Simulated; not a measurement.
**CsPbBr3, response to strain**

Take CsPbBr3 in the cubic perovskite structure (space group Pm-3m, No. 221; a = 5.872 Å) as the base. Axes: x, y, z lie along the cube axes. R is the cubic cell's label for the k-point (½, ½, ½), kept here for the strained cells, which are tetragonal and where this point is usually called A.

Strains are applied to the cell and any free atomic positions relax; under biaxial strain the out-of-plane vector relaxes too.

Computed with PBEsol (PAW, no spin-orbit coupling).

```csv
variant,band gap,volume per atom,electron mass
base,1.43 eV,40.50 Å³,–
"biaxial strain −3.00 %, plane normal [001], relaxed out of plane",…,…,…
"biaxial strain −2.40 %, plane normal [001], relaxed out of plane",1.08 eV,38.81 Å³,"0.072 mₑ out of plane, 0.67 mₑ in plane (at R)"
"biaxial strain −1.80 %, plane normal [001], relaxed out of plane",1.18 eV,39.23 Å³,"0.074 mₑ out of plane, 0.68 mₑ in plane (at R)"
"biaxial strain −1.20 %, plane normal [001], relaxed out of plane",1.27 eV,39.65 Å³,"0.075 mₑ out of plane, 0.70 mₑ in plane (at R)"
"biaxial strain −0.60 %, plane normal [001], relaxed out of plane",1.35 eV,40.07 Å³,"0.076 mₑ out of plane, 0.72 mₑ in plane (at R)"
```

**Question.** Some entries are withheld; estimate them.

**Answer.** 
- biaxial strain −3.00 %, plane normal [001], relaxed out of plane, band gap: 0.98 eV
- biaxial strain −3.00 %, plane normal [001], relaxed out of plane, volume per atom: 38.40 Å³
- biaxial strain −3.00 %, plane normal [001], relaxed out of plane, electron mass: 0.070 mₑ out of plane, 0.65 mₑ in plane (at R)

Spin-orbit coupling, left out here, is strong in the Pb 6p states of the conduction-band edge: it would lower the gaps a lot and make the electron masses in and out of plane far less different. Masses are band curvatures over ±0.01 Å⁻¹ around the edge. Whether these cells are dynamically stable was not tested. Many cubic perovskites are stable only at high temperature; tilts and polar distortions were not tested. This is not the structure that CsPbBr3 has at room temperature and ambient pressure.
